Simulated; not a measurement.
In a bare Li wire along [111], 7 atoms a period, spin-degenerate bands cross the Fermi level 5 times between Γ and the zone edge.

Computed with PBE (plane waves to 420 eV, PAW). Mesh 1×1×22. No spin polarisation. One-dimensional cell, images about 11 Å apart. An idealised model, cut from the bulk lattice. Only distortions within the start's symmetry and period were free.

Problem. What are the conductance and the two-terminal resistance of a perfect, endless piece?

Solution. Each crossing on the half of the zone with k > 0 has a partner at −k, so it gives one mode in each direction. Counting spin there are 10 modes, each carrying e²/h = 38.74 μS. G = 10 × 38.74 = 387.4 μS and R = 1/G = 2.58 kΩ, whatever the length. Scattering by phonons, roughness and contacts can only raise R.
